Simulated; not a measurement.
For HfO2 (model structure, started from the baddeleyite type, P2₁/c, No. 14, 12 atoms in the cell), PBEsol (plane waves, PAW) gives:

```
Item                   Result
---------------  ------------
cohesive energy  8.18 eV/atom
band gap              3.97 eV
```

Problem. What does r²SCAN (plane waves, PAW) give for the same quantities?

Solution. 
- cohesive energy: 7.82 eV/atom (shrinks by 0.36 eV/atom)
- band gap: 4.59 eV (grows by 0.62 eV)

Changes are worked out from the printed values.

Unless a cell is named, each level is at its own relaxed cell (PBEsol 11.43, r²SCAN 11.54 Å³/atom).

Levels without +SOC leave out spin–orbit coupling, which shifts energies and cells of such heavy elements.

Spin–orbit coupling is included only where a level's name says +SOC; with heavier elements it mostly lowers gaps and can invert bands. Density-functional gaps are differences of (generalised) Kohn–Sham levels.

The program's density-functional and Hartree–Fock values are scalar-relativistic unless marked +SOC, with PAW data made under PBE.

A model structure was made by putting elements into a prototype or built by hand; here it ended with the formula and space group of a phase in our tables.
